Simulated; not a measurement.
# GaP, response to strain

The parent structure is GaP in the zinc blende structure (space group F-43m, No. 216).

```yaml
crystal:
  lattice:
    - [0.00000, 2.75299, 2.75299]
    - [2.75299, 0.00000, 2.75299]
    - [2.75299, 2.75299, 0.00000]
  atoms:
    - { symbol: Ga, position: [0.00000, 0.00000, 0.00000] }
    - { symbol: P, position: [0.25000, 0.25000, 0.25000] }
```

Cartesian axes are those of the cell as printed.

Strains are applied to the cell and any free atomic positions relax; under biaxial strain the out-of-plane vector relaxes too.

Calculations: PBE/PAW, without spin-orbit coupling.

Candidates:
(a) biaxial strain +2.50 %, plane normal [001], relaxed out of plane
(b) biaxial strain +1.00 %, plane normal [001], relaxed out of plane
(c) biaxial strain −0.50 %, plane normal [001], relaxed out of plane
(d) biaxial strain +0.50 %, plane normal [001], relaxed out of plane
(e) biaxial strain −1.00 %, plane normal [001], relaxed out of plane

Before the change:

```
Item        Value
--------  -------
Band gap  1.58 eV
```

Q: Order them by band gap, highest first.

A: (c) biaxial strain −0.50 %, plane normal [001], relaxed out of plane (1.58 eV), (e) biaxial strain −1.00 %, plane normal [001], relaxed out of plane (1.54 eV), (d) biaxial strain +0.50 %, plane normal [001], relaxed out of plane (1.50 eV), (b) biaxial strain +1.00 %, plane normal [001], relaxed out of plane (1.42 eV), (a) biaxial strain +2.50 %, plane normal [001], relaxed out of plane (1.18 eV)

Whether these cells are dynamically stable was not tested.
